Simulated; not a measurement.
Results of PBE0-D3(BJ) (PAW) for 1T (CdI2-type) MgBr₂.

The cell is the one relaxed with PBE-D3(BJ): a = b = 3.820 Å, c = 6.277 Å, α = β = 90.00°, γ = 120.00°.

Q: What does this level give for the interlayer binding energy?

A: 
* **interlayer binding energy**: 15.1 meV/Å²

Static lattice: no zero-point or thermal effects.
